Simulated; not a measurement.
Consider the following.

```
CELL_PARAMETERS angstrom
      0.07992     3.31816     3.31816
      3.31816     0.07992     3.31816
      3.31816     3.31816     0.07992
ATOMIC_POSITIONS crystal
  In 0.00186 0.00186 0.00186
  Sb 0.24814 0.24814 0.24814
```

Method: PBEsol, rigid bands (plane waves, PAW, scalar-relativistic). Condition of this run: uniaxial stress along [111] of -2 GPa (compression positive) (the target of the relaxation). How the cell was made: cell and atoms relaxed with PBEsol, then loaded as said.

Problem. Is this a good metal at this level?

Solution. No. No gap is resolved, and few carriers conduct, as in a semimetal or a zero-gap semiconductor. N(E_F) = 0.0070 states/eV a cell at 300 K and the Drude plasma energy along each cubic axis is 0.21 eV, far under that of a simple or noble metal.

Spin-orbit coupling is left out; it can open or close a small gap. Semilocal functionals such as PBEsol also tend to close the narrow gap that unstrained InSb has in reality.
